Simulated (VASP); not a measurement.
# Lattice constant a of diamond and zinc-blende semiconductors: LDA against PBE

VASP (plane waves, PAW); cells keep the symmetry of their structure type. Static lattice, each level at its own minimum.

Here x stands for PBE a and y for LDA less PBE.

| solid | PBE a (Å) | LDA less PBE (Å) | cut-off (eV) |
|---|---|---|---|
| C | 3.574 | -0.037 | 520 |
| GaP | 5.506 | -0.112 | 520 |
| BeTe | 5.668 | -0.106 | 520 |
| GaAs | 5.750 | -0.140 | 520 |
| HgS | 6.003 | -0.172 | 520 |
| HgSe | 6.271 | ? | 520 |

Taking a straight line for y over the 5 complete rows: With u = x - 5.3, the rows have u = -1.7260, 0.2060, 0.3680, 0.4500, 0.7030. Means: u 0.00020000, y -0.1134. About the means, the sum of products is -0.18202 and the sum of squares of u is 3.8536; the slope is their ratio. Least squares gives y = -0.1134 - 0.04723·u. Residuals (row less fit): -0.0051, 0.0111, 0.0248, -0.0053, -0.0254; standard error 0.0219 (degrees of freedom: 3). The slope is -0.0472 with a standard error of 0.011.

**Question.** What does the fit predict for y at x = 6.271, and how far is the calculated value from it?

**Answer.** u = 0.9710, so y = -0.1134 - 0.04723 × 0.9710 = -0.1593 Å. The calculation gives -0.189 Å, 0.0297 Å below the prediction (19.5 % of the range of y in the table). The row lies outside the fitted rows, so this is an extrapolation. From the scatter of the fitted rows alone, a prediction at this place has a standard error of 0.0263 Å, so the miss is 1.1 times that.

HgS is here metacinnabar; cinnabar is the stable form. The rows are a random draw from the solids of this series computed here; series whose standard error about the line passes 12 to 30 % of the range of y, or with no trend, aren't shown in this form.
